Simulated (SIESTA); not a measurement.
A user runs SIESTA on Te₄Mo₂WSe₂ (P3m1, 9 atoms in the cell) and asks whether the run is sound. The aim is a self-consistent single point with DFT, GGA PBEsol, numerical atomic orbitals DZP, PseudoDojo PBEsol standard norm-conserving potentials (rewritten from UPF to PSML).

Cell that was meant: a = 3.4754 Å, b = 3.4753 Å, c = 32.0650 Å, α = 90.00°, β = 90.00°, γ = 120.00°.

Part of the input:

```
XC.functional                GGA
XC.authors                   PBEsol
PAO.BasisSize                DZP
PAO.EnergyShift              0.2 Ry
MeshCutoff                   300 Ry
%block kgrid.MonkhorstPack
    5   0   0  0.0
```

The program printed (abridged):

```
reinit: Reading from file input.fdf

reinit: System Name: Te4Mo2WSe2
reinit: System Label: siesta

   [... lines left out ...]

outcell: Cell vector modules (Ang)   :    3.475350    3.475350   32.065030
outcell: Cell angles (23,13,12) (deg):     90.0000     90.0000    120.0000
outcell: Cell volume (Ang**3)        :    335.3971
new_DM -- step:     1
Initializing Density Matrix...

Attempting to read DM from file... Failed...
DM filled with atomic data:

InitMesh: MESH = 32 x 32 x 360 = 368640
InitMesh: Mesh cutoff (required, used) =   300.000   312.423 Ry

stepf: Methfessel-Paxton step function
       Using Hermite-Gauss polynomials of order  0
        iscf     Eharris(eV)        E_KS(eV)     FreeEng(eV)     dDmax    Ef(eV) dHmax(eV)
   scf:    1   -23361.577900   -23468.187521   -23468.187521  0.984072 11.616504 59.397604
   scf:    2   -23049.165406   -23418.366670   -23418.368718  1.162146  6.732679128.658376
   scf:    3   -21091.815757   -22983.628969   -22983.631917  2.497305  6.000828211.664806
   scf:    4   -23731.033856   -23591.440561   -23591.442696  1.322095  6.637372 39.008610
   scf:    5   -23613.826886   -23611.134717   -23611.134717  0.536234  6.385948  7.218492
   [... 52 lines left out ...]
   scf:   58   -23616.589398   -23616.589397   -23616.589529  0.000017  5.635905  0.000825
   scf:   59   -23616.589392   -23616.589394   -23616.589529  0.000036  5.636051  0.002949
   scf:   60   -23616.589397   -23616.589396   -23616.589529  0.000020  5.635971  0.000816
   scf:   61   -23616.589397   -23616.589396   -23616.589529  0.000010  5.635931  0.000209
SCF Convergence by DM+H criterion
max |DM_out - DM_in|         :     0.0000095647
max |H_out - H_in|      (eV) :     0.0002088848
SCF cycle converged after 61 iterations

Using DM_out to compute the final energy and forces

siesta: E_KS(eV) =           -23616.5894

siesta: E_KS - E_eggbox =    -23616.5894

siesta: Atomic forces (eV/Ang):
     1    0.000087   -0.000050  -10.593959
     2   -0.000092    0.000053   10.568707
     3   -0.000055    0.000032  -10.591183
     4    0.000086   -0.000050   10.478724
     5    0.000172   -0.000100    0.042117
     6   -0.000141    0.000082    0.031202
     7    0.000329   -0.000191    0.045841
     8   -0.000091    0.000052   11.883804
     9   -0.000062    0.000036  -11.911893
   Tot    0.000233   -0.000136   -0.046641
   [... lines left out ...]
siesta: FreeEng =    -23616.589529
siesta: Cell volume =        335.397116 Ang**3
siesta:        -594.64094279       -408.99598553  kBar
   [... lines left out ...]
     3     0.155618   15.844382  Te
     4     0.156022   15.843978  Te
     5    -0.311644   14.311644  Mo
     6    -0.311455   14.311455  Mo
     7     0.073286   13.926714  W
     8    -0.035212   16.035212  Se
     9    -0.036387   16.036387  Se
 Total     0.000000

siesta: Electric dipole (a.u.)  =    0.000000    0.000000    0.022068
siesta: Electric dipole (Debye) =    0.000000    0.000000    0.056091
```

Can these results be used? Check the input.

The run is not sound. The fault is an energy shift that confines the orbitals too tightly. A large shift gives short orbitals and a poorer basis. To fix it, use a small shift. The run converged in 61 iterations without an error; against the sound input the free energy goes up by 27.2 eV/atom, the pressure goes from -0.45 to -59.46 GPa, the largest force goes from 0.567 to 11.91 eV/Å and the gap on the mesh goes from 0.846 to 0.068 eV.

The sound input it was made from differs as follows (other fixes are possible):
```diff
-PAO.EnergyShift              0.2 Ry
+PAO.EnergyShift              0.005 Ry
```

With that input, the run converged in 19 iterations: free energy E − TS -23861.4443 eV; top of the valence band (on the code's own zero) -4.50 eV; gap on the k-point mesh 0.85 eV; pressure -0.45 GPa; largest force (vector length) 0.567 eV/Å (DFT, GGA PBEsol, numerical atomic orbitals DZP, PseudoDojo PBEsol standard norm-conserving potentials (rewritten from UPF to PSML)).

On the sound input: the starting cell comes from a database of computed structures (which also holds hypothetical and non-ambient phases and stackings), without a prior relaxation at this level. It holds a slab of three layers (two of MoTe₂, one of WSe₂) with vacuum along c, so the pressures are averaged over the vacuum too and aren't those of a bulk crystal. Spin-orbit coupling is off. Values carry the incompleteness of an atom-centred basis.
